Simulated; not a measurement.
# (Al,Ga)As: Al3GaAs4

A 64-atom cell of (Al,Ga)As started in the zinc blende structure, site fractions Al 0.750, Ga 0.250, short-range order -0.06 among the nearest mixed sites of the first mixed sublattice (0 is random, a negative value favours unlike neighbours), space group P1 at the end.

The mixing enthalpy is taken against the end members in the zinc blende type, relaxed in the same cell and mesh.

Method: PBE (plane waves to 420 eV, PAW). No spin–orbit coupling; PBE gaps are too small against experiment. Its k-point mesh 2×2×2 shifted by 0.5, 0.5, 0.5, Fermi–Dirac width 0.01 eV.

* **volume per atom**: 23.55 Å³
* **Al–As bonds (within 1.22 times the sum of covalent radii)**: 2.480 Å on average, from 2.479 to 2.483 (96)
* **As–Ga bonds (within 1.22 times the sum of covalent radii)**: 2.489 Å on average, from 2.486 to 2.492 (32)
* **mixing enthalpy per site of the mixed sublattice**: 4 meV
* **departure of the mean lattice parameter from Vegard's line**: under 0.15 %, inside the noise of the relaxations
* **PBE gap over the mesh and listed points off it**: 1.21 eV

```yaml
crystal:
  lattice:
    - [11.46599, -0.00059, -0.00051]
    - [-0.00059, 11.46612, -0.00063]
    - [-0.00051, -0.00063, 11.46521]
  atoms:
    - { symbol: Al, position: [0.49988, 0.00018, 0.00013] }
    - { symbol: Al, position: [0.74968, 0.25002, 0.00032] }
    - { symbol: Al, position: [0.74985, 0.00006, 0.25000] }
    - { symbol: Ga, position: [0.00002, 0.99999, 0.00005] }
    - { symbol: Al, position: [0.25027, 0.24994, 0.00003] }
    - { symbol: Al, position: [0.49992, 0.49982, 0.00014] }
    - { symbol: Al, position: [0.74990, 0.75023, 0.00002] }
    - { symbol: Al, position: [0.25036, 0.00016, 0.24988] }
    - { symbol: Al, position: [0.49991, 0.24995, 0.24984] }
    - { symbol: Ga, position: [0.74984, 0.49991, 0.24992] }
    - { symbol: Al, position: [0.49996, 0.99997, 0.49977] }
    - { symbol: Al, position: [0.74995, 0.24995, 0.50002] }
    - { symbol: Ga, position: [0.74994, 0.00012, 0.75012] }
    - { symbol: Al, position: [0.00025, 0.49994, 0.00016] }
    - { symbol: Al, position: [0.25006, 0.74982, 0.00037] }
    - { symbol: Al, position: [0.00006, 0.25003, 0.25010] }
    - { symbol: Al, position: [0.24998, 0.49991, 0.24996] }
    - { symbol: Al, position: [0.49995, 0.75016, 0.25004] }
    - { symbol: Ga, position: [0.00012, 0.00010, 0.49995] }
    - { symbol: Al, position: [0.25003, 0.25002, 0.49974] }
    - { symbol: Al, position: [0.49994, 0.50001, 0.50001] }
    - { symbol: Al, position: [0.74964, 0.74980, 0.49966] }
    - { symbol: Al, position: [0.25007, 0.00017, 0.74982] }
    - { symbol: Al, position: [0.49990, 0.24991, 0.75013] }
    - { symbol: Ga, position: [0.74996, 0.50000, 0.75003] }
    - { symbol: Al, position: [0.00000, 0.74983, 0.24979] }
    - { symbol: Al, position: [0.99984, 0.49968, 0.49968] }
    - { symbol: Ga, position: [0.25015, 0.75010, 0.49994] }
    - { symbol: Al, position: [0.00014, 0.25004, 0.74986] }
    - { symbol: Ga, position: [0.25019, 0.49992, 0.75007] }
    - { symbol: Al, position: [0.49995, 0.74994, 0.74996] }
    - { symbol: Ga, position: [0.00009, 0.75016, 0.75018] }
    - { symbol: As, position: [0.62484, 0.12501, 0.12510] }
    - { symbol: As, position: [0.87541, 0.37453, 0.12464] }
    - { symbol: As, position: [0.87457, 0.12547, 0.37454] }
    - { symbol: As, position: [0.12548, 0.12550, 0.12544] }
    - { symbol: As, position: [0.37503, 0.37494, 0.12509] }
    - { symbol: As, position: [0.62448, 0.62543, 0.12462] }
    - { symbol: As, position: [0.87461, 0.87470, 0.12546] }
    - { symbol: As, position: [0.37512, 0.12512, 0.37496] }
    - { symbol: As, position: [0.62446, 0.37448, 0.37533] }
    - { symbol: As, position: [0.87534, 0.62536, 0.37527] }
    - { symbol: As, position: [0.62443, 0.12543, 0.62456] }
    - { symbol: As, position: [0.87530, 0.37455, 0.62461] }
    - { symbol: As, position: [0.87498, 0.12591, 0.87517] }
    - { symbol: As, position: [0.12510, 0.62493, 0.12510] }
    - { symbol: As, position: [0.37510, 0.87502, 0.12500] }
    - { symbol: As, position: [0.12512, 0.37495, 0.37491] }
    - { symbol: As, position: [0.37547, 0.62459, 0.37449] }
    - { symbol: As, position: [0.62489, 0.87505, 0.37491] }
    - { symbol: As, position: [0.12549, 0.12551, 0.62520] }
    - { symbol: As, position: [0.37546, 0.37447, 0.62456] }
    - { symbol: As, position: [0.62452, 0.62534, 0.62462] }
    - { symbol: As, position: [0.87458, 0.87465, 0.62456] }
    - { symbol: As, position: [0.37504, 0.12501, 0.87510] }
    - { symbol: As, position: [0.62450, 0.37455, 0.87546] }
    - { symbol: As, position: [0.87503, 0.62500, 0.87593] }
    - { symbol: As, position: [0.12512, 0.87507, 0.37408] }
    - { symbol: As, position: [0.12471, 0.62462, 0.62458] }
    - { symbol: As, position: [0.37547, 0.87540, 0.62530] }
    - { symbol: As, position: [0.12477, 0.37445, 0.87555] }
    - { symbol: As, position: [0.37544, 0.62539, 0.87552] }
    - { symbol: As, position: [0.62439, 0.87474, 0.87550] }
    - { symbol: As, position: [0.12595, 0.87501, 0.87514] }
```
